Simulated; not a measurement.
The starting structures come from a database of crystals and need not be the phases stable at ambient conditions.

By LDA and PBEsol, the system below comes out a metal.

Consider the following.

```xyz
6
Lattice="4.5500 0.0000 0.0000 0.0000 4.5500 0.0000 2.2750 -2.2750 3.2174" Properties=species:S:1:pos:R:3 pbc="T T T"
Co     4.5500     2.2750     1.6087
Co     0.0000     0.0000     0.0000
Co     2.2750     1.1375     0.8043
Co     3.4125     0.0000     2.4130
Co     2.2750     3.4125     0.8043
Co     5.6876     0.0000     2.4130
```

Space group of this cell: Fd-3m. The cell is taken as given; by PBEsol its mean pressure is -2.3 GPa.

Signs of the converged moments (0: under 0.4 μB), in the order of the atoms: + + + + + +.

The current runs along the normal of the first two printed vectors, the (001) plane. All runs by the program, plane waves and PAW, without spin-orbit coupling; the base is PBEsol.

```
run                                                      mean pressure (GPa)  G/A, both spins (10¹⁵ S/m²)
-------------------------------------------------------  -------------------  ---------------------------
base                                                                    -2.3                         1.03
all lengths scaled by 0.98                                              12.0                          ___
lda in place of pbesol                                                 -10.5                          ___
lengths across the current scaled by 0.98, ions clamped                  6.9                         1.06
lengths along the current scaled by 0.97, ions clamped                   4.5                         1.03
```

### Question
Complete the blanks.

### Answer

- all lengths scaled by 0.98, G/A, both spins (10¹⁵ S/m²): 1.08
- lda in place of pbesol, G/A, both spins (10¹⁵ S/m²): 1.04
